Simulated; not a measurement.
Consider the following.

End structure of the (0001) surface of bulk 2H WSe2 in its 1x1 cell (cut with top plane Se, bottom plane Se), outermost plane spacing 1.68 Å in the ideal cut:

```xyz
9
Lattice="3.2789 0.0000 0.0000 -1.6394 2.8396 0.0000 0.0000 0.0000 32.5000" Properties=species:S:1:pos:R:3 pbc="T T T"
Se     0.0000     1.8931     8.1631
W      1.6394     0.9465     9.8494
Se     0.0000     1.8931    11.5350
Se     1.6394     0.9465    14.5655
W      0.0000     1.8931    16.2500
Se     1.6394     0.9465    17.9345
Se     0.0000     1.8931    20.9650
W      1.6394     0.9465    22.6506
Se     0.0000     1.8931    24.3369
```

Set-up: 9 atoms, Se6W3, 16.2 Å thick at the start; mesh 9x9x1; 0.025 eV smearing; dipole correction on; all atoms relaxed; held to the start's symmetry, so lower structures may exist; no spin, no spin-orbit, no U.

Question: What is the computed gap of the slab on its k-mesh (PBE with D3(BJ) dispersion)?

Answer: 1.20 eV

Question: What highest filled level below the top vacuum level does PBE with D3(BJ) dispersion give?

Answer: 4.83 eV

Question: What surface energy (mean of both faces) does PBE with D3(BJ) dispersion give?

Answer: 0.31 J/m²
